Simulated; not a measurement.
A set of related cells and their work function (top / bottom face where they differ).

Cell A: a slab of Rh (fcc, Fm-3m) cut along (111), 34 atoms, hexagonal cell of 5.42 Å (25.4 Å²), symmetry P3m1, 18.6 Å thick under 16 Å of vacuum, in-plane vectors held at the crystal's; planes from bottom to top: Rh4 × 8 | C | O; added, foreign or displaced atoms, above the top plane: CO bound through C to 1 Rh at 1.83 Å; spin state with PBE: run without spin, k-point mesh 8×8×1.
```
CELL_PARAMETERS angstrom
      5.41916     0.00000     0.00000
      2.70958     4.69313     0.00000
      0.00000     0.00000    34.66613
ATOMIC_POSITIONS crystal
  Rh 0.83347 0.33306 0.23206
  Rh 0.33333 0.33333 0.23210
  Rh 0.83347 0.83347 0.23206
  Rh 0.33306 0.83347 0.23206
  Rh 0.00000 0.00000 0.29456
  Rh 0.49997 0.00006 0.29458
  Rh 0.00006 0.49997 0.29458
  Rh 0.49997 0.49997 0.29458
  Rh 0.16661 0.16661 0.35804
  Rh 0.66678 0.16661 0.35804
  Rh 0.16661 0.66678 0.35804
  Rh 0.66667 0.66667 0.35800
  Rh 0.83342 0.33315 0.42207
  Rh 0.33333 0.33333 0.42225
  Rh 0.83342 0.83342 0.42207
  Rh 0.33315 0.83342 0.42207
  Rh 0.00000 0.00000 0.48616
  Rh 0.49995 0.00010 0.48600
  Rh 0.00010 0.49995 0.48600
  Rh 0.49995 0.49995 0.48600
  Rh 0.16640 0.16640 0.55035
  Rh 0.66719 0.16640 0.55035
  Rh 0.16640 0.66719 0.55035
  Rh 0.66667 0.66667 0.54890
  Rh 0.83351 0.33298 0.61384
  Rh 0.33333 0.33333 0.61324
  Rh 0.83351 0.83351 0.61384
  Rh 0.33298 0.83351 0.61384
  Rh 0.00000 0.00000 0.68170
  Rh 0.49990 0.00021 0.67580
  Rh 0.00021 0.49990 0.67580
  Rh 0.49990 0.49990 0.67580
  C  0.00000 0.00000 0.73452
  O  0.00000 0.00000 0.76787
```

Cell B: a slab of Rh (fcc, Fm-3m) cut along (111), 18 atoms, oblique cell of 5.42 × 2.71 Å (12.7 Å²), symmetry Pm, 18.5 Å thick under 16 Å of vacuum, in-plane vectors held at the crystal's; planes from bottom to top: Rh2 × 8 | C | O; added, foreign or displaced atoms, above the top plane: CO bound through C to 1 Rh at 1.83 Å; spin state with PBE: run without spin, k-point mesh 10×20×1.
```xyz
18
Lattice="5.4192 0.0000 0.0000 1.3548 2.3466 0.0000 0.0000 0.0000 34.6661" Properties=species:S:1:pos:R:3 pbc="T T T"
Rh     5.4217     1.5629     8.0482
Rh     2.7099     1.5642     8.0487
Rh     0.0017    -0.0010    10.2187
Rh     2.7111    -0.0009    10.2193
Rh     1.3555     0.7818    12.4157
Rh     4.0662     0.7811    12.4151
Rh     5.4214     1.5631    14.6335
Rh     2.7105     1.5638    14.6393
Rh     0.0037    -0.0021    16.8529
Rh     2.7121    -0.0015    16.8479
Rh     1.3540     0.7827    19.0874
Rh     4.0661     0.7812    19.0366
Rh     5.4146     1.5670    21.2735
Rh     2.7060     1.5664    21.2708
Rh     0.0102    -0.0059    23.6079
Rh     2.7165    -0.0040    23.4123
C     -0.0079     0.0046    25.4419
O     -0.0201     0.0116    26.5961
```

Computed with an electronic-structure code (plane waves, PAW), the program's default PAW set, cutoff 420 eV, 500 eV for r2SCAN. The structures are at rest with PBE, within the held lattices; other levels are single points on them. Neutral cells; Fermi-Dirac smearing of at most 0.10 eV in the solids, energies taken to zero width. The lattices are those relaxed with PBE, so at other levels the solids can be strained, which adds to the spread. Larger cells are relaxed from a start prepared with the learned potential CHGNet, on a coarser mesh till forces fall under 0.03 eV/Å, which some starts already meet. The structures are the rest points that the relaxations reached, not proven lowest. No Hubbard U is applied. No correction for cell size. The runs are scalar-relativistic, without spin-orbit coupling. A dispersion term ran beside these levels; it doesn't touch the electrons. Vacuum level less Fermi level; the slabs are metallic.

Question: What does PBE give for the work function (top / bottom face where they differ) of each cell (eV)?

Answer: 
```tsv
cell	PBE
A	5.71 / 5.15
B	5.96 / 5.14
```

With PBE the top face's value of B exceeds that of A by 0.25 eV.

Question: Does the picture change with the functional?

Answer: 
```tsv
cell	r2SCAN
A	5.78 / 5.14
B	6.07 / 5.13
```

With r2SCAN the top face's value of B exceeds that of A by 0.29 eV.

The program is an electronic-structure code.
